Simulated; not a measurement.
## PBE against r2SCAN: IrO2, uniaxial stress, 8 GPa compression along z

Take IrO₂ in the rutile structure (space group P4_2/mnm, No. 136; a = 4.529 Å, c = 3.180 Å) as the base. Axes: x, y, z lie along a, b, c of the conventional cell.

(Cell as relaxed with PBE.)

Levels (PAW): PBE (420 eV, scalar-relativistic without spin-orbit coupling); r2SCAN (500 eV, without spin-orbit coupling).

Each level relaxes its own structure.

```tsv
base	PBE	r2SCAN
volume per atom	10.87 Å³	10.61 Å³
lattice parameter a	4.529 Å	4.488 Å
band gap	zero	zero
```

The change: uniaxial stress, 8 GPa compression along z, with the cell and atoms free to relax against it.

```json
[
 {"quantity": "energy relative to the base (free energy F)", "PBE": "+4.7 meV/atom", "r2SCAN": "+4.2 meV/atom"},
 {"quantity": "shortest interatomic distance", "PBE": "1.976 Å", "r2SCAN": "1.959 Å"}
]
```

PBE's energy relative to the base lies 0.5 meV/atom above r2SCAN's; PBE's shortest interatomic distance lies 0.017 Å above r2SCAN's (0.9 %). Neither level is exact; r2SCAN is the comparison here, not a measurement.

Without a gap, meshes like the base's 10×10×15 leave anisotropic stresses uncertain by several tenths of a GPa, and small strain energies with them. Load acts through the strain it causes; cell and atoms are relaxed under it. Beyond what the load breaks, stability against distortions was not tested. No Hubbard U is applied, and correlation can decide whether such a compound is a metal. All final runs are without spin polarisation.
